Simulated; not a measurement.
**K2S: response to strain**

The parent structure is K₂S in the anti-fluorite structure (space group Fm-3m, No. 225).

```yaml
crystal:
  lattice:
    - [0.00000, 3.73098, 3.73098]
    - [3.73098, 0.00000, 3.73098]
    - [3.73098, 3.73098, 0.00000]
  atoms:
    - { symbol: K, position: [0.25000, 0.25000, 0.25000] }
    - { symbol: K, position: [0.75000, 0.75000, 0.75000] }
    - { symbol: S, position: [0.00000, 0.00000, 0.00000] }
```

Cartesian axes are those of the cell as printed.

Strains are applied to the cell and any free atomic positions relax; under biaxial strain the out-of-plane vector relaxes too.

Level of theory: PBE (PAW; 420 eV plane waves; no SOC).

Notes on the quantities. energy relative to the base: free energy F; pressure: mean of the normal stresses, compression positive.

| variant | ratio −ε⊥/ε∥ | energy relative to the base | smallest direct gap | pressure | band gap |
|---|---|---|---|---|---|
| base | – | 0 meV/atom | 2.50 eV | 0.1 kbar | 2.32 eV |
| biaxial strain −2.08 %, plane normal [111], relaxed out of plane | 0.91 | +3.1 meV/atom | 2.55 eV | 4.6 kbar | 2.36 eV |
| biaxial strain −1.67 %, plane normal [111], relaxed out of plane | 0.90 | +2.0 meV/atom | 2.54 eV | 3.7 kbar | 2.35 eV |
| biaxial strain −0.83 %, plane normal [111], relaxed out of plane | 0.88 | +0.5 meV/atom | 2.52 eV | 1.8 kbar | 2.34 eV |
| biaxial strain −0.42 %, plane normal [111], relaxed out of plane | – | +0.1 meV/atom | 2.51 eV | 0.9 kbar | 2.33 eV |
| biaxial strain +0.42 %, plane normal [111], relaxed out of plane | – | +0.1 meV/atom | 2.47 eV | -0.9 kbar | 2.31 eV |
| biaxial strain +0.83 %, plane normal [111], relaxed out of plane | 0.79 | +0.4 meV/atom | 2.45 eV | -1.7 kbar | 2.29 eV |
| biaxial strain +1.25 %, plane normal [111], relaxed out of plane | 0.81 | +1.0 meV/atom | 2.43 eV | -2.5 kbar | 2.27 eV |
| biaxial strain +1.67 %, plane normal [111], relaxed out of plane | 0.81 | +1.8 meV/atom | 2.40 eV | -3.3 kbar | 2.26 eV |
| biaxial strain +2.50 %, plane normal [111], relaxed out of plane | 0.80 | +4.0 meV/atom | 2.35 eV | -4.9 kbar | 2.22 eV |

Whether these cells are dynamically stable was not tested.
